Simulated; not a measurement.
Given:

```xyz
8
Lattice="5.2372 -1.5793 0.0000 5.2372 1.5793 0.0000 -0.9558 0.0000 5.3832" Properties=species:S:1:pos:R:3 pbc="T T T"
N      6.6887     0.0000     3.0750
N      1.9189     0.0000     0.2967
N      9.5315     0.0000     1.6853
N      3.7563     0.0000     4.3643
Ga     9.5121     0.0000     5.3720
Ga     4.7692     0.0000     2.7043
Al     1.9001     0.0000     4.0344
Ga     7.6147     0.0000     1.3468
```

No spin polarisation.

Level of theory: Kohn–Sham DFT with the r2SCAN functional, run with PAW and 500 eV plane waves, no spin-orbit coupling. k-mesh 11×11×6 (Γ-centred); smearing 0.05 eV (Fermi–Dirac).

**Question.** Predict the gap character and band gap.

**Answer.** 
- Gap character (in this cell's own zone, which can be folded) = direct at Γ
- Band gap = 2.72 eV

These are small ordered cells, not random alloys; other orderings at the same x differ. Stability against distortions was not tested. The cell was made from zincblende AlN (not the stable wurtzite form) by this change: x(Ga) = 0.75, 8 atoms, Cm.
